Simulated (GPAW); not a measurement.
## Several settings converged on SrF2 (I4mm, 3 atoms in the cell)

```
SrF2
1.0
    0.00000     2.88550     2.88550
    2.88550     0.00000     2.88550
    2.88550     2.88550     0.00000
Sr F
1 2
Cartesian
  0.00000   0.00000   0.05000
  1.44275   1.44275   1.44275
  4.32825   4.32825   4.32825
```

Base method: PBE, GPAW PAW datasets PBE (gpaw-data 1.0.1) (plane waves; GPAW).

Base settings: mode = pw; ecut = 900 eV; xc = PBE; kpts = 3 3 3; mesh shift (steps) = 0 0 0; occupations.name = fermi-dirac; occupations.width = 0.02 eV; nbands = -6; convergence.bands = -4; symmetry.symmorphic = false.

**The setting conv density**

Moved along: convergence.energy, convergence.eigenstates.

The mesh stays at the base's, so the ladder's end is converged at best in this setting alone.

Only quantities that move along the ladder and can be compared are tabulated; the gap is left out on so coarse a mesh.

| convergence.density | largest difference of a force vector from the last step's (eV/Å) |
|---|---|
| 0.01 e/electron | 0.019 |
| 0.001 e/electron | 0.001 |
| 0.0001 e/electron | 0.000 |
| 1e-06 e/electron | 0.000 |
| 1e-07 e/electron | 0.000 |

Coarsest convergence.density that holds the forces within 0.01 eV/Å of the last step, with all finer ones: 0.001 e/electron; the step before is off by 0.019 eV/Å.

**The width of Fermi-Dirac smearing**

The mesh stays at the base's, so the ladder's end is converged at best in this setting alone.

Only quantities that move along the ladder and can be compared are tabulated; the gap is left out on so coarse a mesh.

| occupations.width | free energy less the last step's (meV/atom) |
|---|---|
| 1 eV | -36.34 |
| 0.5 eV | -0.22 |
| 0.2 eV | 0.00 |
| 0.1 eV | 0.00 |

Widest occupations.width that holds the free energy within 2 meV/atom of the last step, with all finer ones: 0.5 eV; the step before is off by 36 meV/atom.

On the base run: the starting cell has typed, rounded lattice constants, without a prior relaxation at this level. Its lattice was rescaled by up to half a per cent. One atom was moved a little off its site on purpose.
